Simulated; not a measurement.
# How the chemistry of the join moves the hole barrier: bcc Mo (1 1 0) on silicon (0 0 1)

Periodic stacks without vacuum, bcc Mo (1 1 0) on silicon (0 0 1); both interfaces of a cell carry the change, in one in-plane cell and from one registry, and each cell is one relaxation from one start. Barriers are from the Fermi level to the substrate's bulk edges by the potential line-up, at PBE, whose gaps run too small.

Plane-wave PAW runs of the program, PBE at 420 eV, without spin–orbit coupling or a Hubbard term. The relaxations are without spin polarisation. The cells are models built for this series, cut from the relaxed bulk crystals, not measured interface structures.

```csv
interface,hole barrier (eV),electron barrier (eV),shift of the hole barrier (eV),Pauling electronegativity of the guest
as cut,0.26,0.35,0,–
2 Ba added to 5 surface sites at each interface,0.05,0.55,-0.21,0.89
2 Se added to 5 surface sites at each interface,0.23,0.38,-0.03,2.55
2 Sn added to 5 surface sites at each interface,0.25,0.35,-0.01,1.96
2 N added to 5 surface sites at each interface,0.25,0.35,-0.01,3.04
2 Sb added to 5 surface sites at each interface,0.27,0.34,+0.01,2.05
2 As added to 5 surface sites at each interface,0.27,0.34,+0.01,2.18
2 Te added to 5 surface sites at each interface,0.29,0.32,+0.03,2.10
2 S added to 5 surface sites at each interface,0.30,0.31,+0.04,2.58
2 Zn added to 5 surface sites at each interface,0.31,0.30,+0.05,1.65
2 Bi added to 5 surface sites at each interface,0.31,0.30,+0.05,2.02
2 C added to 5 surface sites at each interface,0.34,0.26,+0.08,2.55
2 Al added to 5 surface sites at each interface,0.36,0.25,+0.10,1.61
2 Ti added to 5 surface sites at each interface,0.40,0.21,+0.14,1.54
2 Sr added to 5 surface sites at each interface,0.40,0.20,+0.14,0.95
2 Mg added to 5 surface sites at each interface,0.42,0.19,+0.16,1.31
2 La added to 5 surface sites at each interface,0.52,0.09,+0.26,1.10
```

Shifts are against the cell as cut, whose hole barrier is 0.26 eV. They span -0.21 to +0.26 eV: 1 change lowers it by more than 0.1 eV, 4 raise it by more than 0.1 eV, and 11 move it by 0.1 eV or less.

Added atoms: A least-squares line of the shift against the guest's electronegativity has the slope -0.04 eV per unit and gives 6 % of the variance over these 16 cells, so this descriptor alone doesn't order them. The poor fit owes much to one cell, Ba, whose joins are pushed wide apart (the relaxed stack is 33.2 Å long, against 25.8 Å as cut). The five next least electronegative guests (Sr, La, Mg, Ti, Al) give the five largest rises.
